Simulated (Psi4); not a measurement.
Psi4 1.11, TPSS/def2-svp: W(OMe)2(H)4 (C[O][WH4][O]C), 15 atoms. The geometry is a generated start, not checked to be a minimum at this level.

| Property | Result |
|---|---|
| task | energy |
| method | tpss |
| basis | def2-svp |
| memory | 3 GB |
| maxiter | 100 |
| keys of the molecule block | symmetry c1 |
| scf_type | df (default) |
| guess | auto, which took SAD (default) |
| scf_initial_accelerator | adiis (default) |
| e_convergence | 1e-06 (default) |
| d_convergence | 1e-06 (default) |
| dft_radial_points | 75 (default) |
| dft_spherical_points | 302 (default) |
| effective core potentials | those of the basis set, past Kr |
| basis functions | 138 |
| grid points | 322769 |

```xyz
15

W      0.3000     0.0680     1.3957
O     -0.9467     0.5187     0.0649
C     -2.1158     0.6774    -0.6708
H     -2.6387     1.5999    -0.3751
H     -1.8900     0.7347    -1.7474
H     -2.7915    -0.1786    -0.4996
O      1.4100    -0.6028     0.0563
C      1.7722    -0.7850    -1.2704
H      2.1875     0.1502    -1.6843
H      2.5350    -1.5735    -1.3628
H      0.8905    -1.0768    -1.8694
H     -0.5002    -1.5329     1.4656
H     -0.8584     0.7724     2.7091
H      1.5856    -0.4370     2.6662
H      1.0604     1.6654     1.1222
```

Charge 0 and multiplicity 1 are set for this test and not shown to be the ground state.

One run each on 2 threads. Values of diis_max_vecs tried: 3, 6, 10 (default), 20.

**Question.** How does the count of SCF iterations change with diis_max_vecs, and where is it least?

**Answer.** Fewest SCF iterations, within one of each other: 6 with 11, 10 (default) with 11, 20 with 11. The count rises to 33 at 3. All converge to one solution.

```
diis_max_vecs  SCF iterations            end
-------------  --------------  -------------
3                          33  same solution
6                          11  same solution
10 (default)               11  same solution
20                         11  same solution
```
